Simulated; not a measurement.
ZnTe under load (space group R3m), r2SCAN with spin-orbit coupling, rigid bands. Condition of this run: uniaxial stress along [111] of -2 GPa (compression positive) (the target of the relaxation). Band gap 1.36 eV, N_c = 9.36e17 cm⁻³ and N_v = 5.58e18 cm⁻³ at 300 K, conductivity masses of 0.115 mₑ (electrons) and 0.347 mₑ (holes). Take k_BT = 0.02585 eV.

**Question.** A film of it is 5 nm thick. Estimate the confinement energies in an infinite well.

**Answer.** ħ²π²/(2m t²) = 0.376 eV·nm²/(m/mₑ × t²) gives 131 meV for electrons and 43.3 meV for holes, so the gap would widen to about 1.53 eV. Finite barriers and nonparabolic bands lower this, and with several valleys or bands the heaviest mass along the normal sets the lowest level, not this average.

**Question.** What built-in voltage has an abrupt junction with N_A = 1e16 and N_D = 1e17 cm⁻³, all dopants ionised?

**Answer.** V_bi = E_g/e − (k_BT/e) ln(N_c N_v/(N_A N_D)) = 1.36 − 0.02585 × 8.56 = 1.14 V, for the computed gap.

**Question.** Find the intrinsic carrier density and the intrinsic Fermi level.

**Answer.** n_i = √(N_c N_v) exp(−E_g/2k_BT) = 2.29e18 × exp(−26.30) = 8.6e6 cm⁻³. The level lies (k_BT/2) ln(N_v/N_c) = 23 meV from mid-gap (positive towards the conduction band). Each 0.1 eV added to the gap lowers n_i by a factor of 6.9.

Rigid bands with the computed gap; masses take one relaxation time for all states.
